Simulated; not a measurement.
# PBE against r2SCAN: CdTe

Base system: CdTe in the wurtzite structure (space group P6_3mc, No. 186; a = 4.675 Å, c = 7.666 Å; a cell from a computed database, its experimental status unchecked).

(Cell as relaxed with PBE.)

Levels (PAW, earlier PAW set): PBE (420 eV, spin-orbit coupling left out); r2SCAN (500 eV, no spin-orbit coupling).

Each level relaxes its own structure.

```tsv
quantity	PBE	r2SCAN
volume per atom	36.27 Å³	35.29 Å³
lattice parameter a	4.675 Å	4.632 Å
lattice parameter c	7.666 Å	7.597 Å
band gap	0.61 eV	1.21 eV
gap character	direct at Γ	direct at Γ
electron mass	0.054 mₑ along c, 0.058 mₑ across	0.086 mₑ along c, 0.097 mₑ across
```

PBE's volume per atom lies 0.98 Å³ above r2SCAN's (2.8 %); PBE's lattice parameter a lies 0.043 Å above r2SCAN's (0.9 %); PBE's lattice parameter c lies 0.069 Å above r2SCAN's (0.9 %); PBE's band gap lies 0.592 eV below r2SCAN's; the two agree on the gap character. Neither level is exact; r2SCAN is the comparison here, not a measurement.

Spin-orbit coupling, missing from the scalar runs, can matter with Te. Masses are band curvatures over ±0.01 Å⁻¹ around the edge. No phonon test of stability was made. This is not the structure that CdTe has at room temperature and ambient pressure.
